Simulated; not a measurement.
Response to strain in VN

Consider VN in the rock salt structure (space group Fm-3m, No. 225; a = 4.116 Å; ferromagnetic; relaxed with 0.1 eV smearing). Axes: x, y, z lie along the cube axes.

Strains are applied to the cell and any free atomic positions relax; under biaxial strain the out-of-plane vector relaxes too; under stress the whole cell relaxes.

Level of theory: r2SCAN (PAW; 500 eV plane waves; no spin-orbit coupling).

Candidates:
(a) uniaxial strain ε_xx = +3.99 %
(b) strain tensor (xx, yy, zz, yz, xz, xy) = (+1.14, −0.06, −0.88, −1.01, +0.14, +0.18) %
(c) uniaxial stress, 1 GPa compression along x
(d) biaxial strain −4.84 %, plane normal [001], relaxed out of plane

Notes on the quantities. energy relative to the base: free energy F.

Question: Order them by energy relative to the base, lowest first.

Answer: (c) uniaxial stress, 1 GPa compression along x (+0.1 meV/atom), (b) strain tensor (xx, yy, zz, yz, xz, xy) = (+1.14, −0.06, −0.88, −1.01, +0.14, +0.18) % (+3.5 meV/atom), (a) uniaxial strain ε_xx = +3.99 % (+15 meV/atom), (d) biaxial strain −4.84 %, plane normal [001], relaxed out of plane (+97 meV/atom)

The magnetic state is the one reached from the starting moments; the real material's order can differ, and small cells can't hold many antiferromagnetic ones. Stability under load was not tested beyond the relaxation. Seeded moments were not kept for the base and biaxial strain −4.84 %, plane normal [001], relaxed out of plane.
